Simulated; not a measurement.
Input:

```xyz
2
Lattice="0.0309 1.7664 1.7664 1.7664 0.0309 1.7664 1.7664 1.7664 0.0309" Properties=species:S:1:pos:R:3 pbc="T T T"
C      0.0011     0.0011     0.0011
C      0.8898     0.8898     0.8898
```

Computed with PBE, rigid bands (plane waves, PAW, scalar-relativistic). Condition of this run: biaxial stress in (111) of 33 GPa (compression positive) (the target of the relaxation). Cell: cell and atoms relaxed with PBEsol, then loaded as said.

**Question.** What conductivity effective mass (n e² τ/σ_xx, from the diagonal of the conductivity tensor along the cubic axes x, y, z) do dilute holes have at 300 K?

**Answer.** 0.45 mₑ. The stress makes the tensor anisotropic: holes are heavier along [111] and lighter in the (111) plane.

**Question.** Predict the electron conductivity mass at 300 K, from the same diagonal (n e² τ/σ_xx).

**Answer.** 0.41 mₑ. Electrons are lighter along [111] and heavier in the (111) plane.

**Question.** And the band gap?

**Answer.** 4.17 eV at this level; semilocal functionals usually fall short of the measured gap.

Rigid bands, one relaxation time for all states, no polarons. Spin-orbit coupling is left out. Geometry: cell and atoms relaxed with PBEsol.
